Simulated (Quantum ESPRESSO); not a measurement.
Troubleshooting Quantum ESPRESSO: a failed run on Li3MnF6 (Cc, 20 atoms in the cell). The aim is a self-consistent single point with DFT, LDA (PZ), plane waves, GBRV 1.5 ultrasoft (LDA) pseudopotentials.

Cell that was meant: a = 5.1509 Å, b = 5.1509 Å, c = 9.6467 Å, α = 91.29°, β = 91.29°, γ = 120.66°.

Part of the input:

```fortran
    degauss = 0.00147,
    nspin = 2,
    starting_magnetization(2) = 0.267,
    conv_thr = 1.0d-10,
/
&ELECTRONS
    mixing_beta = 0.3,
/
ATOMIC_SPECIES
Li     6.9400  li_lda_v1.4.uspp.F.UPF
```

Output (repeated stretches shortened):

```
     This program is part of the open-source Quantum ESPRESSO suite
     for quantum simulation of materials; please cite

 %%%%%%%%%%%%%%%%%%%%%%%%%%%%%%%%%%%%%%%%%%%%%%%%%%%%%%%%%%%%%%%%%%%%%%%%%%%%%%
     Error in routine  read_namelists (1):
      bad line in namelist &system: "    conv_thr = 1.0d-10," (error could be in the previous line)
 %%%%%%%%%%%%%%%%%%%%%%%%%%%%%%%%%%%%%%%%%%%%%%%%%%%%%%%%%%%%%%%%%%%%%%%%%%%%%%

     stopping ...
```

Q: Read the log: what does the program object to, and what is the fix?

A: The fault is a keyword in the wrong namelist. Each namelist knows its own keys alone. To fix it, move `conv_thr` from `&SYSTEM` to `&ELECTRONS`. The program stopped before any SCF iteration.

The sound input it was made from differs as follows (other fixes are possible):
```diff
     starting_magnetization(2) = 0.267,
-    conv_thr = 1.0d-10,
 /
 &ELECTRONS
+    conv_thr = 1.0d-10,
     mixing_beta = 0.3,
```

With that input, the run converged in 15 iterations: free energy E − TS -14869.1762 eV; top of the valence band (on the code's own zero) 3.31 eV; gap on the k-point mesh 0.24 eV; pressure -8.92 GPa; largest force (vector length) 0.854 eV/Å (DFT, LDA (PZ), plane waves, GBRV 1.5 ultrasoft (LDA) pseudopotentials).

On the sound input: the starting cell comes from a database of computed structures (which also holds hypothetical and non-ambient phases and stackings), without a prior relaxation at this level. The magnetic order is ferromagnetic (8 μB per cell), as reached from the typed start; others were not searched systematically. With a pressure of about -9 GPa the cell is away from its equilibrium volume at this level.
